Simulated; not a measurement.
Input and output of a self-consistent single point for SiC (P6_3mc, 12 atoms in the cell) (unnamed code).

Computed with HSE06, default PAW files made with PBE (plane waves; the unnamed code).

```
CELL_PARAMETERS angstrom
      3.07662     0.00000     0.00000
     -1.53831     2.66443     0.00000
      0.00000     0.00000    15.09808
ATOMIC_POSITIONS crystal
  Si 0.33333 0.66667 0.83299
  Si 0.66667 0.33333 0.33299
  Si 0.66667 0.33333 0.66650
  Si 0.33333 0.66667 0.16650
  Si 0.00000 0.00000 0.49973
  Si 0.00000 0.00000 0.99973
  C  0.00000 0.00000 0.87437
  C  0.00000 0.00000 0.37437
  C  0.33333 0.66667 0.70800
  C  0.66667 0.33333 0.20800
  C  0.66667 0.33333 0.54152
  C  0.33333 0.66667 0.04152
```

Reference input (self-consistent single point, DFT, HSE06, plane waves, default PAW files made with PBE): basis.ecutwfc = 30.9 Ry; kpoints.mp_grid.grid = 7 7 1; hamiltonian.xc = hse06; hamiltonian.pseudopotentials = {kind: paw} (the program's default PAW files); scf.occupations.method = fixed. This run's input differs from it in these lines:

Unnamed-code input:
```diff
@@ -21,3 +21,3 @@
 kpoints:
-  mp_grid: { grid: [7, 7, 1] }
+  mp_grid: { grid: [6, 6, 1] }
 hamiltonian:
```

The program printed (abridged):

```
   [... inner SCF lines left out ...]
SCF 1 stopped early in 3 iterations: F = -5322.879635 eV  dr2 = 2.21e-4
Functional: x = pbe(κ = 0.804, μ = 0.2195149727645171) + 0.25 (exact − pbe) at short range (hse, ω = 0.20786987370883472 Å⁻¹), c = pbe(β = 0.06672455060314922); HSE06 as pw.x's `hse` composes it (authors' and Libxc's form: `xc: wpbeh`)
Exchange kernel: α = 0.2500, screened, ω = 0.2079 Å⁻¹, Wigner–Seitz truncation, v(0) = 1037.3916 eV·Å³, q-mesh 6×6×1, nearest image of the exchange supercell L = 15.10 Å, pair-density grid 15×15×72, without the augmentation charges, whose exchange [...]
SCF 2 stopped early in 8 iterations: F = -5326.728913 eV  dr2 = 4.86e-7
hybrid outer 1: dexx = +1.604e-2 eV, tail = 1.41e-5 eV
Exchange kernel: α = 0.2500, screened, ω = 0.2079 Å⁻¹, Wigner–Seitz truncation, v(0) = 1037.3916 eV·Å³, q-mesh 6×6×1, nearest image of the exchange supercell L = 15.10 Å, pair-density grid 15×15×72, without the augmentation charges, whose exchange [...]
SCF 3 converged in 3 iterations: F = -5326.728783 eV  dr2 = 5.02e-9
hybrid outer 2: dexx = +1.514e-7 eV, tail = 1.34e-8 eV, Δε = 6.69e-4 eV (about 2.21e-5 eV left of the loop's levels), ΔF = 1.74e-3 eV/Å (tail 2.90e-4)
hybrid SCF converged: 2 outer / 11 inner (+3 warm-up), last move |dexx| = 1.51e-7 eV, tail = 1.34e-8 eV
Stability not checked (fock_operator)
Free energy (F): -5326.728783 eV
Frozen-core exchange: fock
Internal energy: -5326.728783 eV  (E = F + TS)
E sigma→0 (E₀):  -5326.728783 eV
Fermi energy:    8.965176 eV
--- Forces (eV/Å), atoms counted from 1 ---
  atom   1  Si    -0.00000000    -0.00000000     0.01163417
  atom   2  Si     0.00000000     0.00000000     0.01163417
  atom   3  Si    -0.00000000    -0.00000000     0.00001097
  atom   4  Si     0.00000000     0.00000000     0.00001097
   [... lines left out ...]
  atom  12  C     -0.00000000    -0.00000000    -0.00469849
--- Stress (GPa, compression-positive) ---
       -0.650493      -0.000000       0.000000
       -0.000000      -0.650493      -0.000000
        0.000000      -0.000000      -0.921870
  P = ⅓ Tr σ = -0.7410 GPa (-7.410 kbar)
  The stress holds the Pulay correction. Without it, at fixed plane waves, as pw.x and ABINIT print it: P = -0.9722 GPa
```

The run converged, with 14 iterations in all over 3 SCF loops. Against the reference run the free energy goes up by 1.6 meV/atom, the pressure moves little (-0.75 to -0.74 GPa), the largest force moves little (0.010 to 0.013 eV/Å) and the gap on the mesh goes from 3.074 to 2.915 eV.

The starting cell comes from a database of computed structures (which also holds hypothetical and non-ambient phases and stackings), without a prior relaxation at this level. The unnamed code's pressure includes its estimate of the finite-basis (Pulay) stress.

Cost on one core of a shared machine: roughly 90 s.
